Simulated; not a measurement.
Consider a (001) superlattice of 4 unit cells of CaTiO3 and 4 of KNbO3 (both in the cubic perovskite type), in-plane lattice that of KNbO3; the cell holds Ca4O24Ti4K4Nb4 (CaTiO3 and KNbO3 held in this type, which need not be the stable form; untilted, as the cell's symmetry holds it, where a distortion can lie lower; ending in P4mm with a mean c/a of 0.98, so no longer cubic). The two interfaces differ (TiO2/KO and NbO2/CaO) and are polar, since KO and NbO2 planes carry formal charges and CaO and TiO2 planes none. The potential therefore slopes in both layers, and the band edges shift across each layer by more than the valence offset; the offsets and the alignment type leave this tilt out and use the edges of non-polar bulk cells. Offsets are the edge of KNbO3 less that of CaTiO3.

Methods: PBE (plane waves to 420 eV, PAW); HSE06 (plane waves to 420 eV, PAW). Geometries and values that name no level are of the first. Scalar-relativistic, without spin–orbit coupling; the runs are not spin-polarised. Its k-point mesh 9×9×1, Fermi–Dirac width 0.05 eV. HSE06 ran on meshes of its own (5×5×5); its edges and gaps are taken over the mesh and over extra points off it, mostly where PBE has its edges.

Predict its period and band alignment.


```
Item                                                                                      Result
-------------------------------------------------------------------------  ---------------------
period                                                                                   31.50 Å
in-plane lattice vector                                                                  4.026 Å
strain of bulk CaTiO3 held on this lattice, in plane and along the normal  +3.71 %, then -1.91 %
slope of the mean potential energy in CaTiO3                                      -2.8 MV/cm × e
slope of the mean potential energy in KNbO3                                       +3.4 MV/cm × e
valence offset, KNbO3 less CaTiO3 (PBE)                                                 -0.24 eV
valence offset, KNbO3 less CaTiO3 (HSE06 edges on the PBE line-up)                      -0.32 eV
conduction offset, KNbO3 less CaTiO3 (HSE06 edges on the PBE line-up)                   -0.76 eV
alignment (HSE06 edges on the PBE line-up)                                   type II (staggered)
```
